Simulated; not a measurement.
**CdO (model structure, started from the litharge type, P4/nmm, No. 129, 4 atoms in the cell): properties by level of theory**

```
level (code)         equilibrium lattice constant a (Å)  c axis length (Å)
-------------------  ----------------------------------  -----------------
PBE                                 (withheld)         (withheld)
PBEsol                                   4.161         (withheld)
PBE-D3(BJ)                               4.191              3.167
```

Q: Fill in the missing entries.

A: 
- PBE, equilibrium lattice constant a (Å): 4.351
- PBE, c axis length (Å): 3.682
- PBEsol, c axis length (Å): 3.148

The levels end in markedly different forms of the same symmetry. PBE relaxes to flatter layers set further apart (Cd at z = 0.146 from the oxygen plane, in units of c), PBEsol and PBE-D3(BJ) to a denser, more puckered form (z = 0.265 and 0.269). The jump in a and c is thus no small shift of one structure.

The program's density-functional and Hartree–Fock values are scalar-relativistic unless marked +SOC, with PAW data made under PBE.

Static lattice: no zero-point or thermal effects.

A model structure was made by putting elements into a prototype or built by hand; it is no filed structure, need not be a known phase, and can be a saddle point held by its symmetry.
